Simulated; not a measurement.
Band offset of GaP/InP (001) on GaP by the potential line-up, from a (001) superlattice of 6 double layers of GaP and 6 of InP (both in the zinc blende type), in-plane lattice that of GaP strained by -1 %; the cell holds Ga6P12In6. Offsets are the edge of InP less that of GaP. The bulk edges are those of each crystal strained to this same in-plane lattice and relaxed along [001], not of the unstrained crystals; InP is strongly compressed in the plane.

Values marked by level come from PBE (plane waves to 420 eV, PAW); r2SCAN (plane waves to 500 eV, PAW); HSE06 (plane waves to 420 eV, PAW); HSE06 with spin-orbit coupling (plane waves to 420 eV, PAW). Geometries and values that name no level are of the first. Values not marked SOC have no spin–orbit coupling; PBE gaps are too small against experiment. Its k-point mesh 6×6×1, Fermi–Dirac width 0.01 eV. HSE06 ran on meshes of its own (4×4×1, 5×5×4, 5×5×3, 4×4×3); its edges and gaps are taken over the mesh and over extra points off it, mostly where PBE has its edges.

| quantity (eV) | GaP | InP |
|---|---|---|
| valence edge over the bulk's mean potential (HSE06) | 3.065 | 4.055 |
| conduction edge over the same (HSE06) | 5.274 | 5.239 |

In the superlattice the mean electrostatic potential energy in InP lies -0.532 eV against that in GaP (PBE).

Question: Work out the offsets and the type of alignment.

Answer: Valence: 4.055 − (3.065) + (-0.532) = +0.46 eV. Conduction: 5.239 − (5.274) + (-0.532) = -0.57 eV. The junction is type I (straddling).
